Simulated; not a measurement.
System: L1₂ (Cu3Au-type) Cu3Au. Method: r²SCAN-D4 (plane waves, PAW).

Excerpt of the program's output:

```
Crystal: 4 atoms, lattice volume = 51.457 Å³
Basis set: ecut = 560 eV, 1551 PW (Γ), exchange–correlation on 90×90×90 points (27 copies of the dense FFT grid, shifted against one another)
Bands: 46, of which v1, the nominal top of the filled ones, is band 38 counted from 1 (37 counted from 0)
Symmetry: 48 space group operations
Space group: Pm-3m (ITA 221), of the structure as read, at distance tolerance 3.7e-5 Å
k-points: 120 of 2744
Functional: x = r2scan, c = r2scan; τ floored in thin density (d = 2e-4 eV/Å³)
SCF iter   1: F=—  HF=-33058.250004 eV  |F-HF|=—  |Δ(HF+E_count)|=         —  Δρ=3.62e-2  dr2=3.80e-1  dr2_τ=1.06e-2
SCF iter   2: F=—  HF=-33058.218394 eV  |F-HF|=—  |Δ(HF+E_count)|=   3.16e-2  Δρ=1.23e-2  dr2=4.66e-2  dr2_τ=4.64e-3
  ...
SCF iter  10: F=—  HF=-33058.188545 eV  |F-HF|=—  |Δ(HF+E_count)|=   1.35e-8  Δρ=2.92e-6  dr2=4.57e-9  dr2_τ=1.16e-10
SCF iter  11: F=-33058.188545 eV  HF=-33058.188545 eV  |F-HF|=1.02e-10  |Δ(HF+E_count)|=   6.00e-9  Δρ=7.33e-7  dr2=2.90e-10  dr2_τ=7.17e-12
SCF 1 converged in 11 iterations: F = -33058.188545 eV  dr2 = 2.90e-10
SCF converged after 11 iterations
Free energy (F): -33058.188545 eV
Internal energy: -33058.180257 eV  (E = F + TS)
E sigma→0 (E₀):  -33058.184401 eV
Fermi energy:    18.466901 eV
--- Forces (eV/Å), atoms counted from 1 ---
  atom   1  Cu     0.00000000     0.00000000     0.00000000
  atom   2  Cu     0.00000000    -0.00000000     0.00000000
  atom   3  Cu     0.00000000    -0.00000000    -0.00000000
  atom   4  Au    -0.00000000    -0.00000000    -0.00000000
--- Stress (GPa, compression-positive) ---
       -0.000288       0.000000       0.000000
       -0.000000      -0.000288       0.000000
        0.000000       0.000000      -0.000288
  P = ⅓ Tr σ = -0.0003 GPa (-0.003 kbar)
```

Write an input file that could have produced this run (the log leaves some choices open).

This is not unique; one that fits is 
Input:
```yaml
crystal:
  lattice:
    - [3.7194749139, 0.0, 0.0]
    - [0.0, 3.7194749139, 0.0]
    - [0.0, 0.0, 3.7194749139]
  atoms:
    - { symbol: Cu, position: [0.0, 0.5, 0.5] }
    - { symbol: Cu, position: [0.5, 0.0, 0.5] }
    - { symbol: Cu, position: [0.5, 0.5, 0.0] }
    - { symbol: Au, position: [0.0, 0.0, 0.0] }
basis:
  ecutwfc: 560
  ecutrho_ratio: 4
  xc_grid: 3
kpoints:
  mp_grid: { grid: [14, 14, 14] }
hamiltonian:
  xc: r2scan
  dispersion: d4
  pseudopotentials: { kind: paw }
scf:
  occupations: { method: fermi_dirac, width: 0.05 }
  convergence: { dr2_threshold: 0.0000000004 }
output:
  forces: true
  stress: true
  eigenvalues: true
```

The PAW data were made under PBE.

The program is a code for electronic structure.
